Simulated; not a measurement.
# Ge: response to strain

Start from Ge in the diamond structure (space group Fd-3m, No. 227; a = 5.674 Å). Axes: x, y, z lie along the cube axes.

Strains are applied to the cell and any free atomic positions relax.

All numbers come from r2SCAN (PAW; 500 eV plane waves; spin-orbit coupling left out).

Notes on the quantities. pressure: mean of the normal stresses, compression positive.

| change | band gap | pressure | volume per atom |
|---|---|---|---|
| base | 0.36 eV | 0.01 GPa | 22.84 Å³ |
| uniaxial strain ε_zz = +0.50 % | 0.30 eV | -0.34 GPa | 22.95 Å³ |
| uniaxial strain ε_zz = +1.00 % | 0.23 eV | ? | 23.07 Å³ |
| uniaxial strain ε_zz = +1.50 % | ? | -1.01 GPa | 23.18 Å³ |
| uniaxial strain ε_zz = +2.00 % | 0.11 eV | -1.32 GPa | 23.30 Å³ |
| uniaxial strain ε_zz = +2.50 % | zero | -1.6 GPa | 23.41 Å³ |
| uniaxial strain ε_zz = +3.00 % | zero | -1.9 GPa | 23.52 Å³ |

Question: Complete the table.

Answer: 
- uniaxial strain ε_zz = +1.00 %, pressure: -0.68 GPa
- uniaxial strain ε_zz = +1.50 %, band gap: 0.17 eV

Stability against distortions was not tested. Gaps under 0.05 eV, about the width of the smearing, are given as zero. The zero or small gap of Ge under uniaxial strain ε_zz = +0.50 %, Ge under uniaxial strain ε_zz = +1.00 %, Ge under uniaxial strain ε_zz = +1.50 % and Ge under uniaxial strain ε_zz = +2.00 % can change with the level of theory.
